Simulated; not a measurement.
**The (100) surface of silicon, 2 pairs of surface atoms bonded, Br on every dangling bond (bottom of the slab: built like the top, H on every dangling bond, free)**

Calculation: PBE (plane waves to 420 eV, PAW).

Slab: 48 atoms, 16.0 Å thick at the start with caps and adatoms; k 4x4x1, smearing 0.025 eV, dipole-corrected; 8 atoms held, the rest relaxed; held to the start's symmetry, so lower structures may exist; no spin, no spin-orbit, no U. It is one candidate, not shown to be the stable structure of the face.

The gap of the slab on its k-mesh is 0.93 eV, the highest filled level below the top vacuum level comes out as 5.66 eV and the energy released by relaxation is 2.10 eV for the whole cell, counted from a built start with the surface pairs already at bonding distance on both faces and the other silicon atoms at bulk sites (so it leaves out the energy of forming the pairs). The cost is very roughly 10 core-minutes.
